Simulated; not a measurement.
## Refining one setting for MgI₂ (P-3m1, 3 atoms in the cell)

```
MgI2
1.0
    4.19484     0.00000     0.00000
   -2.09742     3.63284     0.00000
    0.00000     0.00000     7.10431
Mg I
1 2
Direct
  0.00000   0.00000   0.00000
  0.33333   0.66667   0.23408
  0.66667   0.33333   0.76592
```

Level of theory: PBE0, PAW files made with PBE (plane waves).

The starting cell comes from a database of computed structures (which also holds hypothetical and non-ambient phases and stackings), without a prior relaxation at this level. Its lattice was rescaled by a random factor within 2.5 % of one. Spin-orbit coupling is off. The program's pressure includes its estimate of the finite-basis (Pulay) stress. Another mesh or the band path of this cell gives a smaller gap, so this value is not converged in the mesh.

Held fixed: basis.ecutwfc = 420 eV; hamiltonian.xc = pbe0; hamiltonian.pseudopotentials = {kind: paw} (the program's default PAW files); scf.occupations.method = fixed.

ΔF is the free energy per atom less that of the last row (6 6 3).

```csv
kpoints.mp_grid.grid,ΔF (meV/atom),pressure (GPa),largest force (eV/Å),gap on the mesh (eV),k-points,iterations
2 2 1,250.3,1.88,0.160,5.353,2,17
3 3 2,36.5,0.26,0.115,5.453,6,18
4 4 2,5.7,-0.11,0.096,5.306,8,18
5 5 3,0.86,-0.19,0.092,5.373,12,18
6 6 3,0.00,-0.20,0.091,5.277,17,18
```

Energy within 2 meV/atom of the last row: from kpoints.mp_grid.grid = 5 5 3 on; the one before it is off by 5.7 meV/atom. Only the last setting checks this, so the series should go further.

Pressure within 1 GPa of the last row: from kpoints.mp_grid.grid = 3 3 2 on; the one before it is off by 2.1 GPa. The value it settles on is -0.2 GPa at this level of theory and with the other settings as held.

Gaps are taken between levels on the mesh.

Keys are those of the program.
